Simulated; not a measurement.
**Band gap of NaNbO3 (P4/mbm, No. 127, 10 atoms in the cell; start mp-4419; a measured phase of this formula has another space group) at several levels of theory**

No measured value is used here.

```
level (code)                                 value (eV)
-------------------------------------------  ----------
dielectric-dependent PBEsol hybrid  (withheld)
HSE06                                     3.02
PBE0                                      3.76
```

### Question
Complete the blanks.

### Answer

- dielectric-dependent PBEsol hybrid, value (eV): 2.94

Computed values are for a static lattice. Levels without +SOC have no spin–orbit coupling; where heavier elements are present it shifts gaps, mostly down, and can invert bands.  Values are at the PBEsol cell. The program's density-functional and Hartree–Fock values are scalar-relativistic unless marked +SOC, with PAW data made under PBE.

A start named mp-… is a Materials Project structure, which need not be a measured phase.
